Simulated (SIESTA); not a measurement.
Input and output of a self-consistent single point for Hf (P-1, 2 atoms in the cell) (SIESTA).

Computed with GGA PBE, numerical atomic orbitals DZP, PseudoDojo PBE standard norm-conserving potentials (rewritten from UPF to PSML) (SIESTA).

The change in words: atoms moved at random. Reference geometry:
```
Hf
1.0
    1.57857    -2.73417     0.00000
    1.57857     2.73417     0.00000
    0.00000     0.00000     4.99798
Hf
2
Direct
  0.33333   0.66667   0.25000
  0.66667   0.33333   0.75000
```

Reference input (self-consistent single point, DFT, GGA PBE, numerical atomic orbitals DZP, PseudoDojo PBE standard norm-conserving potentials (rewritten from UPF to PSML)): XC.functional = GGA; XC.authors = PBE; potentials = PseudoDojo PBE standard; PAO.BasisSize = DZP; PAO.EnergyShift = 0.005 Ry; MeshCutoff = 400 Ry; kgrid.MonkhorstPack = 8 8 5; OccupationFunction = MP; OccupationMPOrder = 0; ElectronicTemperature = 100 meV; MaxSCFIterations = 150; SCF.Mixer.Method = Pulay. This run's input differs from it in these lines:

```diff
@@ -17,4 +17,4 @@
 %block AtomicCoordinatesAndAtomicSpecies
-     1.578572000    0.911388685    1.249496250  1
-     1.578572000   -0.911388685    3.748488750  1
+     1.584876817    0.913862176    1.238740586  1
+     1.572267183   -0.913862176    3.759244414  1
 %endblock AtomicCoordinatesAndAtomicSpecies
```

Output, abridged:

```
        iscf     Eharris(eV)        E_KS(eV)     FreeEng(eV)     dDmax    Ef(eV) dHmax(eV)
   scf:    1    -3059.154707    -3068.952716    -3068.956011  1.401259 -3.705719  3.328921
   scf:    2    -3069.324042    -3069.143235    -3069.147396  0.064495 -3.817143  2.381848
   scf:    3    -3069.475179    -3069.340248    -3069.346730  0.139622 -4.115203  0.013184
   scf:    4    -3069.340506    -3069.340388    -3069.346889  0.001789 -4.115307  0.009518
   scf:    5    -3069.340371    -3069.340384    -3069.346937  0.002336 -4.121294  0.013158
   scf:    6    -3069.340432    -3069.340410    -3069.346946  0.000953 -4.119373  0.004691
   scf:    7    -3069.340409    -3069.340409    -3069.346946  0.000285 -4.121018  0.000148
   scf:    8    -3069.340412    -3069.340411    -3069.346946  0.000048 -4.120900  0.000457
   scf:    9    -3069.340410    -3069.340411    -3069.346946  0.000031 -4.121068  0.000005
   scf:   10    -3069.340411    -3069.340411    -3069.346946  0.000000 -4.121069  0.000003
SCF Convergence by DM+H criterion
max |DM_out - DM_in|         :     0.0000001277
max |H_out - H_in|      (eV) :     0.0000032828
SCF cycle converged after 10 iterations

Using DM_out to compute the final energy and forces

siesta: E_KS(eV) =            -3069.3404

siesta: E_KS - E_eggbox =     -3069.3404

siesta: Atomic forces (eV/Ang):
     1   -0.028439   -0.011267    0.096277
     2    0.028439    0.011267   -0.096277
   Tot    0.000000   -0.000000   -0.000000
   Max    0.096277
   Res    0.058324    sqrt( Sum f_i^2 / 3N )
   Max    0.096277    constrained

Stress tensor Voigt[x,y,z,yz,xz,xy] (kbar):      -55.13      -54.00      -51.32        0.07        0.18       -1.45
(Free)E + p*V (eV/cell)    -3067.9068
Target enthalpy (eV/cell)    -3069.3469

siesta: Program's energy decomposition (eV):
siesta: FreeEng =     -3069.346946

   [... lines left out ...]
siesta:    -0.034407   -0.000906    0.000114
siesta:    -0.000906   -0.033701    0.000043
siesta:     0.000114    0.000043   -0.032033

siesta: Cell volume =         43.143385 Ang**3

siesta: Pressure (static):
siesta:                Solid            Molecule  Units
siesta:           0.00036356          0.00038574  Ry/Bohr**3
siesta:           0.03338056          0.03541731  eV/Ang**3
siesta:          53.48155004         56.74479445  kBar
```

The run converged in 10 iterations. Against the reference run the free energy hardly moves (within 1 meV/atom), the pressure moves little (5.31 to 5.35 GPa) and the largest force goes from 0.000 to 0.101 eV/Å.

The starting cell has typed, rounded lattice constants, without a prior relaxation at this level. Its lattice was rescaled by a random factor within 2.5 % of one. For this run, on top of that: atoms moved at random. Values carry the incompleteness of an atom-centred basis. With a pressure of about 5 GPa the cell is away from its equilibrium volume at this level.

Cost on one core of a shared machine: roughly 40 s.
